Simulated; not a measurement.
Consider CsSnI₃ in the cubic perovskite structure (space group Pm-3m, No. 221; a = 6.271 Å). Axes: x, y, z lie along the cube axes.

Now apply this change: the cell is compressed by 2.40 % along z with no lateral relaxation, atoms relaxed at fixed cell.

Computed with PBE (plane waves to 420 eV, PAW, no SOC).

Question: Give the band edges at the high-symmetry points of the new zone, measured from its valence-band maximum.

Answer: 
| point | valence edge (eV) | conduction edge (eV) |
|---|---|---|
| Γ | -2.16 | 2.19 |
| X | -1.63 | 1.09 |
| M | -0.89 | 0.79 |
| Z | -1.45 | 1.13 |
| R | -0.72 | 0.71 |
| A | 0.00 | 0.28 |

The gap is 0.28 eV, direct at A.

Spin-orbit coupling, missing from the scalar runs, can matter with I. The cells carry an imposed strain or load. Stability against distortions was not tested. Many cubic perovskites are stable only at high temperature; tilts and polar distortions were not tested. The zero or small gap of CsSnI3 under uniaxial strain ε_zz = −2.40 % can change with the level of theory. k-point labels follow each cell's own Brillouin zone.

The program is an electronic-structure code.
